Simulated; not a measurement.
Step 8 of a relaxation of a melt-quenched model of amorphous Si26O58 on silicon (111). It is a model cell: composition and starting density were chosen by hand.

```
O29Si37
1.0
    7.73575     0.00000     0.00000
    0.00000    13.39871     0.00000
    0.00000     0.00000    22.99403
Si O
74 58
Cartesian
  1.94555   1.29866   0.34826
  7.70795   4.80490   0.58813
  1.98837   8.14095   0.50944
  7.59565  11.45733   0.14730
  5.66628   1.46165   0.27589
  3.79380   4.54986   0.32184
  5.80405   7.91095   0.49876
  3.71997  11.22805   0.32243
  7.62458   0.27821   0.93931
  1.88616   3.53639   1.25375
  7.79723   6.97789   1.40231
  1.71775  10.36347   1.21317
  3.86726   0.11724   1.03145
  5.75093   3.60411   1.19890
  3.82140   6.81553   1.20151
  5.75649  10.22200   1.06278
 -0.04044   0.29011   3.31928
  1.96737   3.56561   3.67715
  7.74242   6.75035   3.75902
  1.68873  10.25661   3.51317
  3.89637   0.09084   3.39879
  5.70231   3.48881   3.48261
  3.81908   6.86716   3.59305
  5.77467  10.20517   3.46500
 -0.05733   2.48287   4.25334
  1.99085   5.79649   4.65645
  7.13937   8.72552   4.80085
  1.86563  12.51349   4.07412
  3.85993   2.26470   4.33477
  5.68353   5.63107   4.40077
  3.68182   9.19110   4.16536
  5.88013  12.45729   4.23002
  7.35292   3.02629   6.56652
  2.26678   6.18590   7.10112
  0.34076   9.75167   7.53708
  2.02135  12.85260   6.36192
  4.26846   2.51999   6.67241
  5.52510   4.53273   6.51947
  3.70716   9.63312   6.48131
  6.08870  12.62882   6.59165
  2.54077   1.78347   8.08689
  1.11761   4.24682   7.78161
  2.25678   8.56151   7.95033
  0.35784  12.00744   7.70175
  6.08767   1.31511   7.58908
  4.39392   5.75391   8.09688
  5.49531   8.46094   7.33071
  3.96839  11.82607   7.16017
  1.08416   1.65081  20.51653
  6.68758   5.91463  18.28998
 -0.29824   2.43646  12.45800
  7.47138   4.45778  20.59580
  1.57378   7.61899  12.03072
  5.70779   8.19727  20.35081
  0.39763   0.16790  14.68575
  1.84421  11.15872  14.81570
  2.71266   3.47694  12.87767
  2.58057   8.33358  14.79417
  2.92485   9.45231  20.89904
  4.73899   3.07976  20.79640
  6.26729   7.85985  11.95341
  0.20179   9.08051  16.36919
  5.70410  10.74822  11.46108
  5.47269   8.61373  15.00183
  6.50097  11.22518  14.54200
  3.89555   5.80021  11.09297
  6.49942   0.31814  10.71581
  3.09533   1.82016  18.31525
  4.31200   2.31460  15.53084
  0.27444  10.14490  19.38084
  2.74218  10.06382  10.66123
  2.78854  13.37544  16.34119
  6.93659  12.48356  20.83533
  1.44188  12.84604   9.60710
  1.28921  12.35817  13.87191
  7.69991  11.72342  19.54630
  7.58026   5.28194  21.98535
  0.25548  10.39678  15.19095
  7.74982   7.17304  11.88315
  4.09979  10.43121  11.49010
  5.81163   7.59929  21.85274
  5.91065   7.07263  19.18232
  1.73198   1.07779   6.80973
  2.23085   8.30153  21.84403
  3.66181   4.57196  12.18542
  3.30845   0.21871  17.87220
  5.33205   1.84931  21.68173
  1.58390   8.29848  16.09050
  7.90133   5.37888  19.31752
  7.83345   9.74057  17.79032
  2.61030   0.58918   9.23907
  0.34304   9.57965   5.87379
  6.63697   9.26854   8.18041
  2.04804   7.38611  13.59908
  4.15740   5.14727   9.62860
  5.40069  10.25508  15.24441
  2.49610   6.65316  11.10405
  2.62085   9.88095  14.21566
  4.05414   7.92229  15.34099
  6.73911  12.72284  15.07891
  1.74733   9.19331  11.64976
  1.81594   9.82186  19.75758
  3.79392   0.63970  15.26504
  3.26895   2.63586  16.92794
  3.41299  10.79844  21.71316
  0.64975   3.16828  20.89115
  4.04526   2.43443  19.48036
  6.30322  11.14124  12.96311
  0.07281   1.42395  13.77173
  7.59468   0.59573  20.69956
  3.79197   4.10310  21.68536
  5.94685   4.01796  20.21018
  1.80475   3.10426   8.79242
  2.98809   9.05826   9.39243
  1.60838   1.71808  18.98582
  6.05277  12.01863  10.52301
  1.21997   0.49109  16.04995
  6.09290   1.05280   9.22802
  2.19609   1.28569  21.67336
  5.91169   8.25862  13.50290
  6.67147   8.13994  16.00600
  2.61783  11.71274  16.11704
  6.18779   7.88329   5.94622
  4.22906   8.85333  20.11509
  1.45056   2.95224  12.08923
  6.89950   9.31255  20.21335
  2.07689  11.49046  10.28648
  6.34004   9.26216  11.11322
  3.08299   3.02718  14.32738
  5.10204   7.21907   8.33318
  0.46044  13.55009  10.68871
  5.15437   6.75253  11.51346
```

The numbers are results of PBE, scalar-relativistic without spin-orbit coupling (plane waves to 420 eV, PAW), not measurements. Sampling: a 2×1×1 Γ-centred mesh; Fermi-Dirac width 0.05 eV; no spin polarisation.

Task: Predict the force on each atom.

Result: 
```tsv
atom	Fx	Fy	Fz
Si1	0.01	0.00	0.04
Si2	-0.01	0.02	0.08
Si3	-0.01	-0.05	0.07
Si4	-0.01	0.05	-0.08
Si5	-0.01	-0.02	0.06
Si6	-0.01	0.02	0.07
Si7	0.02	-0.03	0.09
Si8	0.01	0.01	0.04
Si9	0.01	-0.02	0.03
Si10	0.00	0.01	0.00
Si11	0.00	-0.01	0.00
Si12	0.02	-0.01	0.02
Si13	0.01	0.00	-0.01
Si14	0.00	-0.02	0.02
Si15	-0.01	-0.02	0.01
Si16	0.01	0.00	0.00
Si17	0.00	0.00	0.00
Si18	-0.01	0.00	0.00
Si19	0.01	0.00	0.00
Si20	0.00	0.00	-0.02
Si21	0.00	-0.01	-0.01
Si22	0.02	0.00	-0.01
Si23	0.01	0.00	0.01
Si24	0.02	0.00	0.01
Si25	-0.01	0.00	0.01
Si26	0.01	-0.01	-0.01
Si27	-0.02	-0.01	-0.01
Si28	0.01	0.00	-0.01
Si29	0.00	-0.01	0.00
Si30	0.00	0.01	-0.01
Si31	-0.01	-0.01	0.01
Si32	0.01	0.02	-0.01
Si33	-0.02	-0.03	0.00
Si34	-0.05	0.00	0.03
Si35	-0.05	-0.01	0.02
Si36	0.02	-0.03	-0.02
Si37	0.00	0.00	-0.01
Si38	0.00	-0.01	0.00
Si39	0.01	0.00	0.00
Si40	0.01	-0.01	0.00
Si41	0.06	-0.01	0.04
Si42	0.12	-0.05	-0.15
Si43	-0.01	0.03	0.00
Si44	0.00	-0.01	-0.01
Si45	0.02	0.01	-0.01
Si46	0.02	-0.02	-0.03
Si47	0.02	0.03	0.00
Si48	0.01	-0.02	0.04
Si49	-0.03	0.05	0.07
Si50	0.00	-0.15	-0.48
Si51	0.20	-0.14	0.18
Si52	0.14	0.10	-0.19
Si53	-0.04	0.07	0.01
Si54	-0.06	0.01	-0.19
Si55	-0.11	0.00	0.14
Si56	-0.12	-0.02	-0.01
Si57	0.17	-0.29	0.33
Si58	0.01	0.06	0.10
Si59	0.07	-0.05	-0.16
Si60	-0.13	0.08	-0.22
Si61	0.01	0.00	0.02
Si62	-0.09	-0.13	-0.11
Si63	0.02	0.26	-0.08
Si64	0.03	0.00	0.15
Si65	-0.06	0.08	0.12
Si66	-0.05	-0.06	0.17
Si67	0.19	0.18	0.18
Si68	0.06	-0.11	0.11
Si69	-0.50	0.04	-0.10
Si70	0.05	-0.11	-0.16
Si71	-0.01	0.09	0.02
Si72	-0.16	-0.13	0.04
Si73	-0.08	-0.06	0.14
Si74	-0.10	-0.08	0.07
O75	0.06	-0.03	0.08
O76	0.02	-0.08	-0.02
O77	0.05	0.03	0.04
O78	0.00	0.02	0.03
O79	-0.04	0.00	0.03
O80	-0.08	-0.08	0.08
O81	-0.02	0.03	-0.02
O82	-0.14	0.32	0.38
O83	-0.05	0.05	-0.03
O84	0.01	0.02	0.00
O85	0.24	0.30	-0.27
O86	0.03	0.08	-0.04
O87	0.01	-0.04	-0.08
O88	0.11	-0.03	-0.10
O89	0.17	-0.13	0.26
O90	0.04	0.25	0.33
O91	0.07	0.08	-0.06
O92	0.03	-0.01	-0.02
O93	-0.01	-0.06	0.00
O94	-0.03	-0.07	-0.11
O95	-0.03	0.04	0.08
O96	0.03	0.08	0.00
O97	0.07	-0.06	-0.06
O98	0.01	0.05	0.03
O99	-0.13	-0.02	-0.01
O100	0.02	-0.05	-0.03
O101	0.01	0.00	-0.03
O102	-0.03	0.03	0.07
O103	0.14	0.10	0.02
O104	0.12	0.07	-0.04
O105	0.00	-0.04	-0.06
O106	-0.13	-0.26	-0.07
O107	0.10	-0.02	0.14
O108	0.05	-0.08	-0.12
O109	0.05	0.13	-0.30
O110	0.20	0.13	-0.12
O111	-0.01	-0.01	-0.05
O112	-0.07	-0.10	0.10
O113	-0.03	0.01	-0.01
O114	0.03	-0.05	0.02
O115	-0.19	0.11	0.15
O116	-0.01	-0.09	-0.06
O117	0.03	0.00	-0.04
O118	0.00	-0.03	-0.04
O119	-0.05	-0.01	-0.06
O120	0.12	-0.08	-0.27
O121	-0.02	0.05	-0.04
O122	0.06	-0.02	-0.10
O123	0.03	-0.02	-0.02
O124	0.00	0.06	0.06
O125	-0.55	-0.06	-0.03
O126	-0.01	-0.11	0.03
O127	0.08	-0.06	-0.03
O128	0.00	-0.09	0.03
O129	0.16	0.07	-0.07
O130	0.07	0.09	0.01
O131	-0.21	0.05	-0.01
O132	-0.06	0.03	-0.02
```
(forces in eV/Å)
